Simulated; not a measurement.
**Migration barriers: Cu vacancy in chalcopyrite CuInS2, charge state -1**

Consider Cu vacancy in chalcopyrite CuInS2, charge state -1. Computed with PBE, PAW (plane waves to 420 eV).

Cell of 64 host sites held at the relaxed PBE lattice; one k-point at (0.250, 0.250, 0.250); Fermi-Dirac width 0.05 eV, spin-restricted; finite-size errors left in. Static, classical nuclei. PBE gaps are too small, and in this host the defect's levels may merge with the bands. The charge state is imposed; whether it is stable for some Fermi level was not computed. Forms of the defect that were not tried may lie lower.

Barriers: single points on a 2×2×2 k-point mesh shifted by half a step at the bands' geometries.

```json
[
 {"Route": "a nearby Cu atom hops onto the vacant site", "Start site over the lowest site run (eV)": "0.00", "Hop (Å)": "3.93", "Forward barrier (eV)": "1.13", "Backward barrier (eV)": "1.13", "Neighbours at the start": "S at 2.30, S at 2.33, S at 2.34, S at 2.35 Å", "Neighbours at the saddle": "In at 2.82; S at 2.20, S at 2.36, S at 2.39 Å", "Saddle order": "first order", "Forward, on the band's own sampling (eV)": "1.17"}
]
```

Paths come from nudged elastic bands with a climbing image.
